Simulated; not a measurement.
The parent structure is HgS in the zinc blende structure (space group F-43m, No. 216; a = 5.876 Å). Axes: x, y, z lie along the cube axes.

Structures relaxed with PBEsol/PAW, scalar-relativistic without spin-orbit coupling.

Base:

Simulated powder pattern, Cu Kα1, λ = 1.54056 Å (kinematic, ideal powder, no thermal factors, no anomalous dispersion; the 10 strongest lines at most, above 2 %, up to 2θ = 90°):

```tsv
2θ (°)	I/Imax (%)	hkl
26.25	100	(111)
30.40	35	(200)
43.53	52	(220)
51.54	49	(311)
54.02	10.0	(222)
63.25	8.6	(400)
69.70	20	(331)
71.78	13	(420)
79.92	18	(422)
85.87	16	(333)
```

After one change:

Simulated powder pattern, Cu Kα1, λ = 1.54056 Å (kinematic, ideal powder, no thermal factors, no anomalous dispersion; the 10 strongest lines at most, above 2 %, up to 2θ = 90°):

```
2θ (°)  I/Imax (%)
------  ----------
26.19          100
29.69           24
31.59           11
42.48           18
43.90           33
50.60           34
53.06           15
53.89         10.0
70.22           13
78.73           12
```

Task: Which change produced these results?
A. uniaxial strain ε_xx = +4.04 %
B. isotropic strain −4.20 %
C. biaxial strain +2.34 %, plane normal [001], relaxed out of plane
D. uniaxial strain ε_xx = −1.26 %

Result: C, biaxial strain +2.34 %, plane normal [001], relaxed out of plane. Its volume per atom is 25.58 Å³ against 25.36 Å³, and its space group is I-4m2 (No. 119).

No phonon test of stability was made. The final runs are not spin-polarised.
